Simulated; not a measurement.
Start from CdO in the rock salt structure (space group Fm-3m, No. 225; a = 4.7683 Å).

Structures relaxed with PBE, scalar-relativistic without spin-orbit coupling, earlier PAW set.

Base:

Simulated powder pattern, Co Kα, λ = 1.79026 Å (kinematic, ideal powder, no thermal factors, no anomalous dispersion; the 14 strongest lines at most, above 2 %, up to 2θ = 90°):

| 2θ (°) | I/Imax (%) | hkl |
|---|---|---|
| 37.95 | 100 | (111) |
| 44.10 | 89 | (200) |
| 64.14 | 56 | (220) |
| 77.01 | 41 | (311) |
| 81.13 | 19 | (222) |

Perturbation: Se replaces 25.0 % of the O, ordered in a cell of 8 atoms (starting symmetry Pm-3m) and fully relaxed.

Starting cell:

```yaml
crystal:
  lattice:
    - [-5.04659, 0.00000, 0.00000]
    - [0.00000, -5.04659, 0.00000]
    - [0.00000, 0.00000, 5.04659]
  atoms:
    - { symbol: Se, position: [0.00000, 0.00000, 0.00000] }
    - { symbol: O, position: [0.50000, 0.00000, 0.50000] }
    - { symbol: O, position: [0.00000, 0.50000, 0.50000] }
    - { symbol: O, position: [0.50000, 0.50000, 0.00000] }
    - { symbol: Cd, position: [0.50000, 0.50000, 0.50000] }
    - { symbol: Cd, position: [0.00000, 0.50000, 0.00000] }
    - { symbol: Cd, position: [0.50000, 0.00000, 0.00000] }
    - { symbol: Cd, position: [0.00000, 0.00000, 0.50000] }
```

After the change:

Simulated powder pattern, Co Kα, λ = 1.79026 Å (kinematic, ideal powder, no thermal factors, no anomalous dispersion; the 14 strongest lines at most, above 2 %, up to 2θ = 90°):

```
2θ (°)  I/Imax (%)    hkl
------  ----------  -----
20.34          6.7  (100)
28.93          5.8  (110)
35.62           62  (111)
41.37          100  (200)
46.52          3.3  (210)
51.27          2.5  (211)
59.94           66  (220)
71.71           26  (311)
75.44           22  (222)
89.89           11  (400)
```

The indices refer to each structure's own conventional cell; one index is shown for lines that coincide. The space group is now Pm-3m (No. 221).

Each cell is one ordered arrangement of few atoms, which overstates ordering effects compared with a random alloy. Stability against distortions was not tested. The final runs are not spin-polarised.
